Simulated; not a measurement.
Cell and atoms of amorphous Si$_{24}$O$_{48}$Co:

```
CoO48Si24
1.0
   10.26295     0.00000     0.00000
    0.00000    10.26295     0.00000
    0.00000     0.00000    10.26295
Si O Co
24 48 1
Direct
  0.22938   0.09147   0.84166
  0.51168   0.85845   0.09516
  0.05187   0.64254   0.79297
  0.57916   0.74906   0.63614
  0.28701   0.82317   0.72488
  0.90118   0.38703   0.70863
  0.60620   0.45237   0.70064
  0.81422   0.35883   0.18564
  0.67502   0.59457   0.25383
  0.74527   0.83428   0.41246
  0.23194   0.10560   0.36655
  0.13263   0.58227   0.33046
  0.71420   0.93129   0.01124
  0.21233   0.83646   0.43585
  0.91228   0.04981   0.85535
  0.30648   0.34178   0.97764
  0.10655   0.34050   0.50741
  0.44272   0.09951   0.28159
  0.72598   0.10575   0.25047
  0.05939   0.50416   0.06910
  0.85026   0.84681   0.67731
  0.59295   0.44271   0.01410
  0.39699   0.67269   0.27909
  0.33523   0.32304   0.69344
  0.11382   0.71275   0.41883
  0.46113   0.97276   0.19009
  0.75182   0.41106   0.65256
  0.75188   0.97643   0.33664
  0.28399   0.94089   0.83379
  0.60694   0.81747   0.49272
  0.07197   0.07180   0.85556
  0.28363   0.18264   0.96370
  0.75592   0.46215   0.29015
  0.19032   0.41512   0.05596
  0.07244   0.45616   0.40388
  0.63653   0.57271   0.09703
  0.70535   0.79407   0.72429
  0.35370   0.78983   0.37727
  0.98247   0.30388   0.59832
  0.94376   0.40304   0.11021
  0.20417   0.69248   0.77107
  0.38072   0.07393   0.42951
  0.87267   0.00176   0.70656
  0.44028   0.79130   0.69875
  0.76656   0.70953   0.31563
  0.15928   0.96379   0.35469
  0.41691   0.73455   0.12857
  0.60768   0.47161   0.86007
  0.58387   0.17113   0.28565
  0.24309   0.38370   0.57908
  0.28583   0.17085   0.71267
  0.49135   0.34558   0.66187
  0.70228   0.33534   0.06806
  0.99352   0.52012   0.71014
  0.30335   0.16765   0.23304
  0.55934   0.92440   0.95223
  0.53315   0.60612   0.32411
  0.96409   0.76654   0.75099
  0.86232   0.83054   0.51909
  0.30539   0.40102   0.82934
  0.13178   0.20551   0.42898
  0.03499   0.59764   0.94460
  0.73351   0.07562   0.08802
  0.44831   0.38079   0.04400
  0.28692   0.56007   0.29231
  0.66920   0.82844   0.12729
  0.88938   0.31896   0.84860
  0.83443   0.22074   0.26387
  0.22234   0.87543   0.58884
  0.57335   0.59023   0.62906
  0.06243   0.60585   0.19107
  0.85242   0.91253   0.93891
  0.80751   0.20141   0.95342
```

Methods: PBE, scalar-relativistic without spin-orbit coupling; r2SCAN, scalar-relativistic without spin-orbit coupling; HSE06, scalar-relativistic without spin-orbit coupling. Neutral PBE cell, which sets geometry, pressure and energy: sampling: a 2×2×2 Γ-centred mesh; Fermi-Dirac width 0.01 eV; collinear spin, started from moments on atoms; no Hubbard U, moments started parallel, and no other order was tried. In the spin-polarised cell the level spacing at the Fermi energy can part levels of unlike spin. Exact exchange is cut at the faces of this 10 Å cell, which leaves hybrid gaps a finite-size error.

Preparation: random packing, a CHGNet melt and quench, and a DFT relaxation. O atoms were pushed apart under 1.9 Å during the dynamics, to hinder bonds among them. The hot cell started wider than the set density and was brought back towards it in steps. It is the lowest in DFT energy of 2 quenches. It is a model cell: composition and starting density were chosen by hand, and all elements were melted together. No dispersion term was used. Its density started from a set value of 2.27 and ended at 2.31 g/cm³. The simulated quench (nominally 400 K/ps over its main leg) is rapid and tends to freeze in more defects than a deposited or slowly cooled glass has. One small periodic cell is one sample of the glass; other quenches scatter about these values. The volume was free in the relaxation, at fixed shape.

Question: Give the pressure and the spacing of the highest filled and lowest empty levels.

Answer: 
```json
{
 "Pressure on a 2×2×2 Γ-centred mesh": "-0.07 GPa",
 "Largest force and stress component on that mesh (the relaxation ran on the zone centre alone)": "0.02 eV/Å and 2.2 GPa",
 "Level spacing at the Fermi energy on a 2×2×2 Γ-centred mesh (PBE)": "0.93 eV",
 "Level spacing at the Fermi energy at the zone centre (PBE)": "0.93 eV",
 "Level spacing at the Fermi energy at the zone centre (r2SCAN)": "2.17 eV",
 "Level spacing at the Fermi energy at the zone centre (HSE06)": "3.99 eV",
 "Distance between the nearest levels spread over more than a fifth of the atoms or a third of the atoms of their main element (six at least) (PBE, zone centre)": "5.54 eV",
 "net_moment": "1.00 μB"
}
```

Question: At PBE and the zone centre, how localised are the states just below and above the Fermi level (participation number: the atoms over which a state spreads)?

Answer: The highest filled state is spread over 1.2 atoms' worth, largest on Co73, with weights by element (charge in smoothed Voronoi cells) Co 0.91, O 0.07, Si 0.02. The lowest empty state is spread over 1.3 atoms' worth, largest on Co73, with weights by element (charge in smoothed Voronoi cells) Co 0.87, O 0.11, Si 0.02.

At PBE the levels at both edges of the gap are localised (band-tail or defect states), and the nearest spread-out levels lie 5.5 eV apart at the zone centre.

Cut-offs for bonds: Si-Si 2.60 Å, Si-O 1.92 Å, Si-Co 2.61 Å, O-O 1.58 Å, O-Co 2.30 Å, Co-Co 2.77 Å. Two cations that share two anions don't count as bonded, nor two that share one unless they lie closer than Si-Si 2.38 Å, Si-Co 2.54 Å, Co-Co 2.70 Å.

Added carriers, by PBE, scalar-relativistic without spin-orbit coupling run with an electronic-structure code on the zone centre alone. Charged cells keep the cell fixed and stand in a uniform background, with no image correction, at a width of 0.01 eV; where the count is odd the moment is locked at 1 μB, unless the neutral cell bore moments. Each starts from the undistorted neutral geometry alone. PBE's self-interaction favours spread-out carriers, so it can miss traps that a hybrid finds.

Question: What happens at PBE when the cell takes an extra electron and the atoms relax?

Answer: Relaxation lowers the charged cell by 0.43 eV. The largest moves are O56 0.32 Å, Si13 0.31 Å, O26 0.28 Å, O66 0.25 Å. The neutral cell had unpaired spins already, so no single level is told as the carrier's. No bond crosses its cut-off with a change of over 0.15 Å (metal-metal contacts aside). Made neutral again at that geometry, the cell lies +0.78 eV from the neutral start.

Question: What happens at PBE when the cell takes a hole and the atoms relax?

Answer: Relaxation lowers the charged cell by 0.64 eV. The largest moves are O67 0.20 Å, Co73 0.12 Å, O31 0.11 Å, Si15 0.10 Å. The neutral cell had unpaired spins already, so no single level is told as the carrier's. No bond crosses its cut-off with a change of over 0.15 Å (metal-metal contacts aside). Made neutral again at that geometry, the cell lies +0.71 eV from the neutral start.
